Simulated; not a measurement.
Base system: AgI (space group P6_3mc, No. 186; a = 4.435 Å, c = 14.611 Å; a layered polymorph of I–Ag–Ag–I sheets, not the common wurtzite β-AgI of the same space group; stacked along the Cartesian z axis).

It is then changed as follows: the layers are restacked (one layer a cell, next layer not shifted, start P-3m1; a/√3 is a third of the long diagonal of a hexagonal layer's cell, and shifts in brackets are in units of the in-plane vectors) and relaxed.

Levels (PAW): PBE-D3(BJ) (420 eV, no spin-orbit coupling); r2SCAN (500 eV, no spin-orbit coupling); HSE06 (420 eV, no spin-orbit coupling); PBE+SOC (420 eV, spin-orbit coupling included).

One geometry, relaxed with PBE-D3(BJ), under each level:

The valence-band top lists the three highest levels at Γ (Kramers pairs under SOC), from the VBM.

```json
[
 {"level": "PBE-D3(BJ)", "band gap": "1.44 eV", "valence-band top at Γ": "0.00, 0.00, -0.27 eV", "electron mass": "–", "hole mass": "–"},
 {"level": "r2SCAN", "band gap": "1.89 eV", "valence-band top at Γ": "–", "electron mass": "0.19 mₑ along c, 0.28 mₑ across (at Γ)", "hole mass": "–"},
 {"level": "HSE06", "band gap": "?", "valence-band top at Γ": "–", "electron mass": "–", "hole mass": "–"},
 {"level": "PBE+SOC", "band gap": "1.16 eV", "valence-band top at Γ": "0.00, -0.23, -0.58 eV", "electron mass": "0.17 mₑ along c, 0.24 mₑ across (at Γ)", "hole mass": "1.9 mₑ along c, 0.33 mₑ across (at Γ)"}
]
```

**Question.** Give the withheld HSE06 results.

**Answer.** 
- HSE06, band gap: 2.47 eV

Single points use the geometry relaxed with PBE-D3(BJ). The spin-orbit shifts are approximate. With I present, leaving out spin-orbit coupling can change the band edges. Masses are band curvatures over ±0.01 Å⁻¹ around the edge. Whether these cells are dynamically stable was not tested.
